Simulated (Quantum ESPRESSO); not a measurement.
Checking a run of Quantum ESPRESSO on CsAuI₄O₁₂ (C2, 18 atoms in the cell). The aim is a self-consistent single point with DFT, LDA (PZ), plane waves, GBRV 1.5 ultrasoft (LDA) pseudopotentials.

Input as run:

```fortran
&CONTROL
  calculation = 'scf',
  prefix = 'CsAu(IO3)4',
  outdir = './work',
  pseudo_dir = './',
  tprnfor = .true.,
  tstress = .true.,
/
&SYSTEM
  ibrav = 0,
  nat = 17,
  ntyp = 4,
  ecutwfc = 40,
  ecutrho = 320,
  occupations = 'smearing',
  smearing = 'fd',
  degauss = 0.0073499,
/
&ELECTRONS
  conv_thr = 1e-10,
/
ATOMIC_SPECIES
Cs   132.9055  cs_lda_v1.uspp.F.UPF
Au   196.9666  au_lda_v1.uspp.F.UPF
I    126.9045  i_lda_v1.uspp.F.UPF
O     15.9990  o_lda_v1.2.uspp.F.UPF
ATOMIC_POSITIONS {angstrom}
Cs    6.92828700    2.54263702    0.00000000
Au    5.54367950    1.56290945    4.03491250
I     3.99667451    0.16173263    1.36597928
I     7.09068449    0.16173263    6.70384572
I     8.09610430   -0.12153839    2.81895127
I     2.99125470   -0.12153839    5.25087373
O     4.82265890    1.67522846    2.19499240
O     6.26470010    1.67522846    5.87483260
O     2.29065257    0.63523764    1.68336550
O     8.79670643    0.63523764    6.38645951
O     1.46111935    0.81512794    7.77124148
O     9.62623965    0.81512794    0.29858353
O     6.80622051   -0.49020108    1.63575353
O     4.28113848   -0.49020108    6.43407147
O     7.52273188   -1.08496340    4.25199079
O     3.56462712   -1.08496340    3.81783421
O     7.42384336    1.57404016    3.36915194
O     3.66351564    1.57404016    4.70067306
K_POINTS {automatic}
4 4 2  0 0 0
CELL_PARAMETERS {angstrom}
   6.92828700    -2.81078600     0.00000000
   6.92828700     2.81078600     0.00000000
  -2.76921500     0.00000000     8.06982500
```

Output, abridged:

```
     G-vector sticks info
     --------------------
     sticks:   dense  smooth     PW     G-vecs:    dense   smooth      PW
     Sum        3549    1777    523               205069    72553   11431

     bravais-lattice index     =            0
     lattice parameter (alat)  =      14.1290  a.u.
   [... lines left out ...]
        12        O      tau(  12) = (   1.2874911   0.1090218   0.0399350  )
        13        O      tau(  13) = (   0.9103190  -0.0655635   0.2187789  )
        14        O      tau(  14) = (   0.5725941  -0.0655635   0.8605447  )
        15        O      tau(  15) = (   1.0061510  -0.1451118   0.5686956  )
        16        O      tau(  16) = (   0.4767621  -0.1451118   0.5106280  )
        17        O      tau(  17) = (   0.9929248   0.2105249   0.4506176  )

     number of k points=    20  Fermi-Dirac smearing, width (Ry)=  0.0073
                       cart. coord. in units 2pi/alat
        k(    1) = (   0.0000000   0.0000000   0.0000000), wk =   0.0625000
        k(    2) = (   0.0000000   0.0000000  -0.4632531), wk =   0.0625000
        k(    3) = (   0.1348952   0.3325023   0.0462902), wk =   0.1250000
   [... 17 lines left out ...]

     Dense  grid:   205069 G-vectors     FFT dimensions: (  81,  81,  96)

     Smooth grid:    72553 G-vectors     FFT dimensions: (  60,  60,  72)

     Initial potential from superposition of free atoms

     starting charge     113.9677, renormalised to     114.0000
     Self-consistent Calculation

     iteration #  1     ecut=    40.00 Ry     beta= 0.70

     total energy              =    -786.91037860 Ry
     estimated scf accuracy    <       6.95050490 Ry

     iteration #  2     ecut=    40.00 Ry     beta= 0.70

     total energy              =    -787.31272801 Ry
     estimated scf accuracy    <      18.48218104 Ry

     iteration #  3     ecut=    40.00 Ry     beta= 0.70

     total energy              =    -790.30436697 Ry
     estimated scf accuracy    <       2.98027353 Ry

   [... 15 blocks of this kind left out ...]

     iteration # 19     ecut=    40.00 Ry     beta= 0.70

     total energy              =    -790.66152869 Ry
     estimated scf accuracy    <          3.5E-10 Ry

     iteration # 20     ecut=    40.00 Ry     beta= 0.70
     End of self-consistent calculation

     the Fermi energy is     4.8000 ev

!    total energy              =    -790.66152869 Ry
     estimated scf accuracy    <          3.4E-11 Ry
     smearing contrib. (-TS)   =      -0.00227945 Ry
     internal energy E=F+TS    =    -790.65924924 Ry

     convergence has been achieved in  20 iterations

     Forces acting on atoms (cartesian axes, Ry/au):

     atom    1 type  1   force =     0.00158692    0.00074424    0.00417180
     atom    2 type  2   force =    -0.06605729   -0.01360614    0.02833423
     atom    3 type  3   force =     0.01490422   -0.00605583    0.02275186
     atom    4 type  3   force =    -0.02216654   -0.00774238   -0.02116424
   [... lines left out ...]

     Total force =     0.135990     Total SCF correction =     0.000013

          total   stress  (Ry/bohr**3)                   (kbar)     P=      -20.09
  -0.00012147  -0.00003953   0.00004682          -17.87       -5.82        6.89
  -0.00003953  -0.00018092   0.00001350           -5.82      -26.61        1.99
   0.00004682   0.00001350  -0.00010729            6.89        1.99      -15.78

   JOB DONE.
```

Task: Can these results be used? Check the input.

Result: The run is not sound. The fault is an atom count that does not match the list of atoms. The program trusts the stated count: too many runs off the end of the list, too few drops the atoms at the end of the list, here the last O, with only a warning. To fix it, make the count match the list. The run converged in 20 iterations without an error; against a run with all 18 atoms on a denser 5 × 5 × 3 k-point mesh, the pressure goes from -2.59 to -2.01 GPa, the largest force goes from 0.683 to 1.881 eV/Å and the gap on the mesh goes from 2.193 to 0.677 eV. The full log also holds: “Warning: card O     3.66351564    1.57404016    4.70067306 ignored”.

The sound input it was made from differs as follows (other fixes are possible):
```diff
-  nat = 17,
+  nat = 18,
```

With that count and a 5 × 5 × 3 k-point mesh, the run converged in 16 iterations: free energy E − TS -11197.0578 eV; top of the valence band (on the code's own zero) 3.75 eV; gap on the k-point mesh 2.19 eV; pressure -2.59 GPa; largest force (vector length) 0.683 eV/Å (DFT, LDA (PZ), plane waves, GBRV 1.5 ultrasoft (LDA) pseudopotentials).

On the sound input: the starting cell comes from a database of published, mostly measured structures (it also holds non-ambient and calculated ones), without a prior relaxation at this level. Its lattice was rescaled by a random factor within 2.5 % of one. Spin-orbit coupling is off.
